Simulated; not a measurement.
Cu on the 1x1 (001) (indexed on the two-atom tetragonal cell) surface of TiAl (cut with top plane Ti), one in a 2x2 cell, energies for each (31.9 Å²). Energies are against an atom of fcc Cu, without zero-point or thermal terms; each row is named by its start.

The numbers are results of PBE (plane waves to 420 eV, PAW), not measurements.

Which site binds most strongly?
A. bridge Ti-Ti (span 2.8 Å)
B. hollow Ti-Ti-Ti-Ti over Al at depth 1.9 Å
C. top Ti

B, hollow Ti-Ti-Ti-Ti over Al at depth 1.9 Å. Adsorption energies: hollow Ti-Ti-Ti-Ti over Al at depth 1.9 Å -0.32 eV; bridge Ti-Ti (span 2.8 Å) 0.16 eV; top Ti 0.58 eV.
